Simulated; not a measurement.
The starting structures come from a database of crystals and need not be the phases stable at ambient conditions.

By PBEsol, the system below comes out a metal.

A figure of merit of an interconnect metal is its ballistic conductance per area.

Given:

```
Nb4N3
1.0
    4.42921     0.00000     0.00000
    0.00000     8.71181     0.00000
    2.21461     4.35590     2.21461
Nb N
4 3
Cartesian
  2.21461   4.35590   0.00000
  2.21461   0.00000   0.00000
  0.00000   2.21175   0.00000
  0.00000   6.50006   0.00000
  2.21461   2.17795   0.00000
  2.21461   6.53386   0.00000
  0.00000   0.00000   0.00000
```

The cell is taken as given; by PBEsol it stands under a pressure of -12.9 GPa.

The current flows along the normal of the first two printed cell vectors, the (100) plane of the conventional cell. No spin-orbit coupling; the value is a mean over 0.1 eV about the Fermi level.

**Question.** Give the ballistic conductance per area that PBEsol yields.

**Answer.** 0.76 × 10¹⁵ S/m² for both spins.
